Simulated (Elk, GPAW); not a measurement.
An Elk input for a self-consistent single point of FeAs2 (P1, 6 atoms in the cell) (DFT, LDA (PW92), all-electron FP-LAPW, Elk's shipped species files, LAPW+lo basis):

```
tasks
  0

xctype
  3

rgkmax
  7.5

gmaxvr
  16.0

nxoapwlo
  1

rmtscf
  0.83

stype
  3

swidth
  0.000367493

scale
  9.913692222

avec
    1.0000000000    0.0000000000    0.0000000000
    0.0000000000    1.1361239778    0.0000000000
    0.0000000000    0.0000000000    0.5478126608

atoms
  2   : nspecies
  'Fe.in'   : spfname
  2   : natoms; atposl, bfcmt below
  0.0047890000  -0.0047950000  0.0028550000    0.0 0.0 0.0
  0.4840050000  0.4997400000  0.4972430000    0.0 0.0 0.0
  'As.in'   : spfname
  4   : natoms; atposl, bfcmt below
  0.1862570000  0.3628210000  -0.0164440000    0.0 0.0 0.0
  0.8268400000  0.6398760000  0.0041050000    0.0 0.0 0.0
  0.6744140000  0.1462990000  0.4933260000    0.0 0.0 0.0
  0.3236950000  0.8560580000  0.5189160000    0.0 0.0 0.0

ngridk
  3 3 5
```

Task: Translate this input to GPAW.

Result: This is the input that was run; spellings and numerical settings could be chosen otherwise.

```python
from ase import Atoms
from ase.units import GPa
from gpaw import GPAW

atoms = Atoms(['Fe', 'Fe', 'As', 'As', 'As', 'As'],
              cell=[[5.246100, 0.000000, 0.000000],
                    [0.000000, 5.960220, 0.000000],
                    [0.000000, 0.000000, 2.873880]],
              positions=[[0.025124, -0.028579, 0.008205],
                         [2.539139, 2.978560, 1.429017],
                         [0.977123, 2.162493, -0.047258],
                         [4.337685, 3.813802, 0.011797],
                         [3.538043, 0.871974, 1.417760],
                         [1.698136, 5.102294, 1.491302]],
              pbc=True)

calc = GPAW(mode={'name': 'pw', 'ecut': 850},
            xc='LDA',
            kpts=(3, 3, 5),
            occupations={'name': 'fermi-dirac', 'width': 0.01},
            nbands=-4,
            convergence={'bands': -2},
            symmetry={'symmorphic': False, 'tolerance': 0.0005},
            maxiter=100)

atoms.calc = calc

energy = atoms.get_potential_energy()
print('Energy (eV):', round(energy, 6))
forces = atoms.get_forces()
print('Forces (eV/Ang):')
print(forces.round(5))
stress = atoms.get_stress()
print('Stress (GPa, Voigt):', (stress / GPa).round(4))
```

Basis settings and potentials, where a program has them, do not carry over. This input uses DFT LDA (Perdew-Wang 92), plane waves, GPAW PAW datasets LDA (gpaw-data 1.0.1). LDA parametrisations can differ slightly between programs.

The starting cell comes from a database of computed structures (which also holds hypothetical and non-ambient phases and stackings), without a prior relaxation at this level. Its atoms were displaced at random from the sites of space group no. 58.
